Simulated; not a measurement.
The reference is WSe2 (space group P6_3/mmc, No. 194; a = 3.279 Å, c = 12.786 Å; layered, stacked along the Cartesian z axis). Axes: x lies along a and z along c of the hexagonal cell.

Computed with PBE-D3(BJ) (PAW; 420 eV plane waves; no spin-orbit coupling).

Before the change:

The band gap is 0.87 eV. The volume per atom is 19.84 Å³ and the hole mass comes out as 1.3 mₑ along c, 0.70 mₑ across (at Γ). The gap character comes out as indirect, Γ → K–Γ (47 % along).

It is then changed as follows: biaxial strain −3.00 %, plane normal [001], relaxed out of plane (Cartesian); in-plane vectors clamped, the third vector and the atoms free.

### Question
Estimate the effect on the band gap.

### Answer
The band gap drops by 0.02 eV, from 0.87 eV to 0.85 eV.

### Question
What does the calculation give for the volume per atom after the change?

### Answer
The volume per atom decreases by 0.95 Å³ to 18.89 Å³.

### Question
How does this affect the hole mass?

### Answer
The hole mass becomes 0.70 mₑ out of plane, 0.51 mₑ in plane (at K) (base: 1.3 mₑ along c, 0.70 mₑ across (at Γ)).

### Question
Predict the new gap character.

### Answer
The gap character becomes indirect, K → K–Γ (47 % along) (base: indirect, Γ → K–Γ (47 % along)).

With W present, leaving out spin-orbit coupling can change the band edges. Effective masses come from finite differences of ±0.01 Å⁻¹. Whether these cells are dynamically stable was not tested.
